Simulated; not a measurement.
We consider CsCdCl₃ in an idealised cubic perovskite cell, described by LDA (PAW). The real compound ordinarily crystallises as a hexagonal perovskite.

Run with plane-wave cutoff 520 eV, 8×8×8 k mesh, Fermi–Dirac smearing 0.01 eV, scalar-relativistic PAW data made under PBE.

Properties against volume:

```json
[
 {"V (Å³/atom)": "25.126", "P (GPa)": "3.10", "direct gap at Γ (eV)": "2.596", "smallest gap on the k mesh (eV)": "1.675"},
 {"V (Å³/atom)": "25.660", "P (GPa)": "1.94", "direct gap at Γ (eV)": "2.501", "smallest gap on the k mesh (eV)": "1.648"},
 {"V (Å³/atom)": "26.195", "P (GPa)": "0.92", "direct gap at Γ (eV)": "2.409", "smallest gap on the k mesh (eV)": "1.620"},
 {"V (Å³/atom)": "26.729", "P (GPa)": "0.01", "direct gap at Γ (eV)": "2.319", "smallest gap on the k mesh (eV)": "1.590"},
 {"V (Å³/atom)": "27.264", "P (GPa)": "-0.80", "direct gap at Γ (eV)": "2.232", "smallest gap on the k mesh (eV)": "1.561"},
 {"V (Å³/atom)": "27.799", "P (GPa)": "-1.51", "direct gap at Γ (eV)": "2.148", "smallest gap on the k mesh (eV)": "1.530"},
 {"V (Å³/atom)": "28.333", "P (GPa)": "-2.15", "direct gap at Γ (eV)": "2.066", "smallest gap on the k mesh (eV)": "1.499"}
]
```

The fundamental gap (1.59 eV at the equilibrium volume, with added k points) lies elsewhere than Γ–Γ.

Note: the relaxation could not lower the start's symmetry, so the cell can be a saddle point above a distorted one.

Spin–orbit coupling is not included.
